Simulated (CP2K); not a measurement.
A short convergence ladder for H₂ (P6_3/mmc, 4 atoms in the cell)

```
CELL_PARAMETERS angstrom
      3.82093     0.00000     0.00000
     -1.91047     3.30902     0.00000
      0.00000     0.00000     5.02143
ATOMIC_POSITIONS crystal
  H  0.33333 0.66667 0.17650
  H  0.66667 0.33333 0.82350
  H  0.66667 0.33333 0.67650
  H  0.33333 0.66667 0.32350
```

Base method: LDA (Pade form), GPW, DZVP-MOLOPT-SR-GTH basis, GTH-PADE potentials (GTH_POTENTIALS) (CP2K 2026.2).

Base settings: CUTOFF = 450 Ry; REL_CUTOFF = 40 Ry; KPOINTS/SCHEME = MONKHORST-PACK 6 6 3; GAMMA_CENTERED = T; XC_FUNCTIONAL = PADE; H/BASIS_SET = DZVP-MOLOPT-SR-GTH; H/POTENTIAL = GTH-PADE-q1; METHOD = GPW; EPS_DEFAULT = 1e-10; NGRIDS = 4.

**The size of the supercell around a displaced atom**

On H₂ (P6_3/mmc, 4 atoms in the cell), and larger cells.

In this ladder: SMEAR/METHOD = FERMI_DIRAC; ELECTRONIC_TEMPERATURE = 580.23 K.

Steps: 1 x 1 x 1 supercell, one H atom moved by 0.02 angstrom along z; 2 x 1 x 1 supercell, one H atom moved by 0.02 angstrom along z; and so on, with the mesh thinned only roughly in proportion: from 16 to 32 atoms the cell doubles along z while the mesh goes from 3 to 2 points, so this step also makes the k-point sampling denser.

Only quantities that move along the ladder and can be compared are tabulated.

| atoms | largest change of a force by the displacement (eV/Å) |
|---|---|
| 4 | 0.8776 |
| 8 | 0.8774 |
| 16 | 0.8773 |
| 32 | 0.8767 |
| 48 | 0.8767 |

Smallest size that holds the largest change of a force by the displacement within 0.0005 eV/Å of the last step, with all finer ones: 32; the step before is off by 0.0006 eV/Å. So small a difference can't be put down to the size of the cell alone, since the k-point density changes too.

On the base run: the starting cell comes from a database of computed structures (which also holds hypothetical and non-ambient phases and stackings), without a prior relaxation at this level. Its lattice was rescaled by up to half a per cent. Values carry the incompleteness of an atom-centred basis.
